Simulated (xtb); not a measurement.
xtb 6.7.1, GFN2-xTB: Ta(Me)5 ([CH3][Ta]([CH3])([CH3])([CH3])[CH3]), 21 atoms. The geometry is a generated start, not checked to be a minimum at this level.

* **method**: GFN2-xTB
* **--acc**: 1 (default)
* **--etemp (K)**: 300 (default)
* **detailed input (--input)**: none: ANC optimiser, Lindh (1995) Hessian, microcycle=20, maxdispl=1.0, hlow=0.01 (default)
* **basis functions**: 45
* **valence electrons**: 40

```xyz
21

Ta     0.2431    -0.0592    -0.0985
C      2.1960    -0.6788    -1.0190
H      2.2583    -1.7648    -1.1298
H      3.0441    -0.3628    -0.4069
H      2.3259    -0.2397    -2.0115
C      0.2876    -0.0713     2.2085
H     -0.6898    -0.2495     2.6520
H      0.6776     0.8530     2.6316
H      0.9497    -0.8847     2.5210
C     -1.3757     0.3966    -1.6726
H     -2.3151     0.7202    -1.2299
H     -1.5793    -0.4917    -2.2703
H     -1.0382     1.1798    -2.3526
C     -1.1493    -1.8599     0.2758
H     -1.1858    -2.4796    -0.6241
H     -2.1681    -1.5657     0.5190
H     -0.7766    -2.4807     1.0915
C      0.0859     2.2164     0.1986
H      0.2738     2.7220    -0.7496
H      0.8307     2.5726     0.9122
H     -0.8947     2.5278     0.5546
```

Charge 0 and multiplicity 1 are set for this test and not shown to be the ground state.

The structure is relaxed from this start with --opt LEVEL for the levels crude, sloppy, loose, lax, normal, tight, vtight, extreme, once each. Up to the end of the extreme run atoms move by at most 0.32 Å along an axis.

### Question
What is the loosest level that ends within 5 meV of the extreme run, and how many cycles does it take?

### Answer
lax: 10 cycles against 36, ending 0.68 meV above.

| level | cycles | energy above the extreme run (meV) | gradient norm (eV/Å) |
|---|---|---|---|
| crude | 1 | 9.7 | 0.18 |
| sloppy | 1 | 9.7 | 0.18 |
| loose | 1 | 9.7 | 0.18 |
| lax | 10 | 0.68 | 0.078 |
| normal | 12 | 0.29 | 0.042 |
| tight | 15 | 0.19 | 0.025 |
| vtight | 22 | 0.040 | 0.0094 |
| extreme | 36 | — | 0.0039 |
